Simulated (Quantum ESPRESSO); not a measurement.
Density of states of Rb₂NaSbF₆ (Fm-3m, 10 atoms in the cell).

```xyz
10
Lattice="0.0000 4.5318 4.5318 4.5318 0.0000 4.5318 4.5318 4.5318 0.0000" Properties=species:S:1:pos:R:3 pbc="T T T"
Rb     6.7977     6.7977     6.7977
Rb     2.2659     2.2659     2.2659
Na     4.5318     4.5318     4.5318
Sb     0.0000     0.0000     0.0000
F      2.2088     4.5318     4.5318
F      6.8548     4.5318     4.5318
F      4.5318     2.2088     4.5318
F      4.5318     6.8548     4.5318
F      4.5318     4.5318     2.2088
F      4.5318     4.5318     6.8548
```

Method: PBEsol, GBRV 1.5 ultrasoft (PBESOL) pseudopotentials (plane waves; Quantum ESPRESSO 7.5).

SCF settings: ecutwfc = 40 Ry; ecutrho = 200 Ry; occupations = fixed; K_POINTS = automatic 5 5 5 0 0 0; nbnd = 46; conv_thr = 1e-10 Ry; mixing_beta = 0.7. Keys of the DOS step: nscf.calculation = nscf; nscf.nbnd = 53; nscf.startingwfc = random; nscf.diago_thr_init = 1e-06; nscf.diagonalization = cg; nscf.K_POINTS = automatic 8 8 8 0 0 0; dos.x.fildos = dos.dat; dos.x.Emin = -15 eV; dos.x.Emax = 30 eV; dos.x.DeltaE = 0.05 eV; dos.x.ngauss = 0; dos.x.degauss = 0.02205 Ry.

The starting cell comes from a database of computed structures (which also holds hypothetical and non-ambient phases and stackings), without a prior relaxation at this level. Spin-orbit coupling is off.

Total DOS (both spins), as means of the tabulated values in each energy bin; the zero is the program's Fermi level or highest filled level, and the curve is cut to this window:

| E (eV) | states/eV/cell |
|---|---|
| -7.80 | 0.03 |
| -7.40 | 0.00 |
| -7.00 | 0.00 |
| -6.60 | 0.00 |
| -6.20 | 0.00 |
| -5.80 | 0.01 |
| -5.40 | 1.12 |
| -5.00 | 7.14 |
| -4.60 | 6.98 |
| -4.20 | 1.03 |
| -3.80 | 6.95 |
| -3.40 | 19.6 |
| -3.00 | 25.9 |
| -2.60 | 14.5 |
| -2.20 | 1.91 |
| -1.80 | 0.01 |
| -1.40 | 0.00 |
| -1.00 | 0.03 |
| -0.60 | 0.75 |
| -0.20 | 2.82 |
| 0.20 | 1.72 |
| 0.60 | 0.06 |
| 1.00 | 0.00 |
| 1.40 | 0.00 |
| 1.80 | 0.00 |
| 2.20 | 0.00 |
| 2.60 | 0.00 |
| 3.00 | 0.00 |
| 3.40 | 0.00 |
| 3.80 | 0.41 |
| 4.20 | 3.25 |
| 4.60 | 6.52 |
| 5.00 | 5.05 |
| 5.40 | 0.56 |
| 5.80 | 0.42 |

The gap on the 8 × 8 × 8 mesh of the DOS step is 4.05 eV. The Gaussian broadening spreads the curve into the gap, so the states just above zero are the tail of the filled band.
